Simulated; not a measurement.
Step 1 of the relaxation of C on the N site + Si on the Ga site in wurtzite GaN, charge 0: positions (Å) and forces (eV/Å). All values below come from PBE, PAW (plane waves to 420 eV). 2×2×2 shifted k-points, no spin polarisation. The relaxation began from host sites, with small random moves.

```
96
Lattice="9.6554 0.0000 0.0000 0.0000 11.1491 0.0000 0.0000 0.0000 10.4862" Properties=species:S:1:pos:R:3:forces:R:3 pbc="T T T"
Ga    -0.0057     1.8538     5.2357    0.2891    0.1041   -0.2404
Ga    -0.0415     3.7383     2.5822    1.1426   -0.2979    0.6284
Ga     1.5968     0.9304     2.5609    0.0485   -0.6331    1.1642
Ga     1.6076     4.6539     5.2438   -0.1968   -0.2662   -0.1977
C      0.0514     1.8865     1.9859   -1.2249   -0.3453   -2.9747
N      0.0001     3.7188     4.5862   -0.0727    0.2396    0.1591
N      1.6066     0.9205     4.5945    0.0819   -0.0438   -0.0150
N      1.6463     4.6842     1.9464   -0.5346   -0.1351    0.6817
Si    -0.0449     1.8242    10.5050    0.6078    0.7398    0.6508
Ga     0.0054     3.7092     7.8631   -0.1854    0.0854   -0.3688
Ga     1.6136     0.9231     7.8576   -0.0401    0.0350   -0.8541
Ga     1.5701     4.6645    10.5256    0.8103   -0.3423   -0.6222
N      0.0061     1.8611     7.2224   -0.1599   -0.1696    0.1162
N     -0.0307     3.6651     9.8432    0.0920   -1.7719    0.6050
N      1.6400     0.8994     9.7959   -2.5141    1.4297    0.7874
N      1.6006     4.6433     7.2156    0.0403    0.1332    0.1745
Ga     0.0079     7.4331     5.2454   -0.1948   -0.0206   -0.2317
Ga     0.0087     9.2889     2.6182   -0.4390    0.1001   -0.2045
Ga     1.6175     6.5058     2.6223    0.0668    0.1184   -0.1110
Ga     1.6071    10.2145     5.2344    0.0840    0.2956   -0.0720
N      0.0065     7.4275     1.9700   -0.2227   -0.0899    0.0268
N     -0.0076     9.2956     4.5937   -0.0146   -0.1211   -0.0019
N      1.6140     6.5031     4.5872   -0.1055    0.0366    0.1701
N      1.6240    10.1620     1.9699   -0.1421    0.6490   -0.0739
Ga    -0.0015     7.4408    10.4805    0.1046    0.1209    0.1019
Ga     0.0064     9.2873     7.8575   -0.0188    0.1419    0.1987
Ga     1.6065     6.5121     7.8612    0.0352   -0.1874    0.0419
Ga     1.6160    10.2745    10.5085   -0.2893   -1.5988   -0.0292
N     -0.0083     7.4294     7.2152    0.1003    0.0590    0.0401
N      0.0011     9.2983     9.8430   -0.1958    0.3749   -0.0361
N      1.6179     6.5059     9.8367   -0.3448   -0.0821   -0.1016
N      1.6113    10.2282     7.2134    0.0022   -0.2665    0.0714
Ga     3.2165     1.8588     5.2324   -0.2009   -0.2400   -0.0874
Ga     3.2190     3.7076     2.6213   -0.1164   -0.0576   -0.1109
Ga     4.8297     0.9378     2.6204   -0.1727   -0.0896   -0.0934
Ga     4.8258     4.6374     5.2448    0.0568    0.1701   -0.1556
N      3.1725     1.8297     1.9992    1.2679    0.3408   -0.7158
N      3.2179     3.7166     4.6039   -0.0124    0.0913   -0.1185
N      4.8288     0.9348     4.5880    0.0342   -0.1010    0.2955
N      4.8332     4.6486     1.9797    0.0235   -0.1075   -0.1374
Ga     3.1927     1.8050    10.4739    0.7182    1.2763    0.6869
Ga     3.2112     3.7172     7.8574    0.1105   -0.0152    0.1615
Ga     4.8244     0.9229     7.8684   -0.1312    0.1356   -0.2255
Ga     4.8254     4.6444    10.4757   -0.3437   -0.0277    0.3052
N      3.2130     1.8532     7.2113    0.1231    0.0573    0.1708
N      3.2208     3.7084     9.8414   -0.4375   -0.1637    0.0268
N      4.8315     0.9371     9.8397    0.1825   -0.2178   -0.1020
N      4.8309     4.6483     7.2085   -0.0204   -0.0803    0.2459
Ga     3.2118     7.4267     5.2404    0.1528    0.1125   -0.1253
Ga     3.2164     9.2918     2.6109    0.3265   -0.1255    0.2025
Ga     4.8336     6.5104     2.6186   -0.2105   -0.1168    0.0959
Ga     4.8344    10.2168     5.2463   -0.1854    0.1269   -0.2409
N      3.2219     7.4379     1.9799    0.1381   -0.0594   -0.1873
N      3.2136     9.2835     4.5933    0.1449    0.0335    0.0656
N      4.8300     6.5110     4.5996   -0.0665   -0.1564   -0.0316
N      4.8231    10.2278     1.9732    0.0531   -0.2024   -0.1017
Ga     3.2182     7.4414    10.4819    0.0601   -0.0954    0.2485
Ga     3.2217     9.2827     7.8609   -0.0901    0.1268   -0.0433
Ga     4.8351     6.5087     7.8615   -0.1230   -0.1649   -0.0721
Ga     4.8228    10.2158    10.4780    0.0213    0.0202    0.2889
N      3.2172     7.4258     7.2109    0.0187    0.0752    0.1189
N      3.2118     9.2966     9.8400    0.0004    0.1503   -0.1162
N      4.8330     6.5004     9.8315    0.0183    0.1733    0.0631
N      4.8329    10.2272     7.2178    0.0021   -0.2188    0.0970
Ga     6.4383     1.8650     5.2354   -0.0449   -0.1120   -0.0956
Ga     6.4431     3.7154     2.6261   -0.5607   -0.6958    0.1400
Ga     8.0880     0.9355     2.6622   -0.0756    0.2388   -0.8056
Ga     8.0406     4.6524     5.2398    0.2759   -0.1027   -0.0944
N      6.4428     1.8125     2.0118   -0.0559    0.7442   -0.8590
N      6.4414     3.7217     4.6006   -0.1193   -0.0344    0.0534
N      8.0423     0.9295     4.5868   -0.1000   -0.1315    0.8381
N      8.0180     4.6201     2.0199    0.0058    0.9729   -0.8046
Ga     6.4543     1.8858    10.4339   -0.5581   -0.2401    1.4387
Ga     6.4389     3.7077     7.8611   -0.0297    0.3034   -0.1638
Ga     8.0373     0.9283     7.8613    0.3183    0.0081   -0.7397
Ga     8.0115     4.6279    10.5300    0.0837    0.3269   -0.1571
N      6.4343     1.8572     7.2250    0.0253   -0.0809    0.0687
N      6.4314     3.7175     9.8450    0.0901    0.1307   -0.2445
N      8.0882     0.9688     9.8220    1.4574    0.5397    0.6045
N      8.0460     4.6413     7.2084    0.0287    0.0742    0.3545
Ga     6.4295     7.4375     5.2392    0.1202   -0.0698   -0.0968
Ga     6.4384     9.2821     2.6196    0.0167    0.3955   -0.1001
Ga     8.0449     6.4949     2.6212    0.0595    0.1961    0.0669
Ga     8.0382    10.2239     5.2422    0.1109    0.0736   -0.1100
N      6.4359     7.4307     1.9820    0.1265   -0.0162   -0.2480
N      6.4459     9.2919     4.5943   -0.1341   -0.0142   -0.0008
N      8.0403     6.5073     4.5891    0.0980    0.0692    0.1386
N      8.0252    10.2591     1.9329    0.1629   -0.7998    0.7942
Ga     6.4457     7.4312    10.4856   -0.2137   -0.0121    0.1723
Ga     6.4419     9.2834     7.8628   -0.0899    0.0363   -0.1407
Ga     8.0437     6.5114     7.8666   -0.0418   -0.2932   -0.1175
Ga     7.9892    10.2288    10.5009    1.0164   -0.2885   -0.1236
N      6.4356     7.4279     7.2089    0.0563    0.1408    0.1501
N      6.4443     9.2958     9.8362   -0.3148   -0.0396   -0.1617
N      8.0379     6.5021     9.8411    0.2377   -0.3641    0.1058
N      8.0395    10.2171     7.2112    0.0960    0.1030    0.2453
```

The cell's energy here lies 1.42 eV above the relaxed end, reached after 6 steps.
